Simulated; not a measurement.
Start from PbSe in the rock salt structure (space group Fm-3m, No. 225; a = 6.102 Å).

The change: every Pb is replaced by Sn, then cell and atoms are relaxed.

Levels (PAW): PBEsol (420 eV, spin-orbit coupling left out); r2SCAN (500 eV, without spin-orbit coupling); HSE06 (420 eV, without spin-orbit coupling); PBEsol+SOC (420 eV, noncollinear with spin-orbit coupling); HSE06+SOC (420 eV, noncollinear with spin-orbit coupling).

One geometry, relaxed with PBEsol, under each level:

Notes on the quantities. band gap: the smallest separation at the k-points sampled, so an upper bound at every level (uncertain: the edge found is a saddle, as with inverted bands).

```tsv
level	band gap	lowest conduction level above the VBM at special points	pressure
PBEsol	0.17 eV	L 0.62 eV; W 1.40 eV; X 2.73 eV; U 3.18 eV	0.00 GPa
r2SCAN	?	?	?
HSE06	?	?	–
PBEsol+SOC	0.30 eV	L 0.71 eV; W 1.46 eV; X 2.81 eV; U 3.19 eV	-0.06 GPa
HSE06+SOC	0.23 eV	L 0.58 eV; W 1.64 eV; X 3.00 eV; Γ 4.32 eV	–
```

### Question
Give the withheld r2SCAN and HSE06 results.

### Answer

- r2SCAN, band gap: under 0.05 eV
- r2SCAN, lowest conduction level above the VBM at special points: L 0.48 eV; W 1.35 eV; X 2.86 eV; U 3.24 eV
- r2SCAN, pressure: 1.99 GPa
- HSE06, band gap: 0.06 eV
- HSE06, lowest conduction level above the VBM at special points: L 0.46 eV; W 1.55 eV; X 2.89 eV; Γ 4.78 eV

Higher levels are single points at the geometry relaxed with the first level. HSE06 gaps are upper bounds (no full band path). The band edges were found just off L, on the L–W line. Without spin-orbit coupling, inverted bands can cross there between the sampled points, so the true scalar gaps may be zero, and the differences among the PBEsol, r2SCAN and HSE06 gaps do not rank the functionals. The spin-orbit shifts are approximate. Spin-orbit coupling is missing from the scalar runs, and it matters for the band edges of rock salt SnSe. A substituted structure can be a hypothetical phase: it was relaxed in the symmetry of its start and not tested for stability. A zero or small gap at this level can be the functional's error rather than a property of the material.
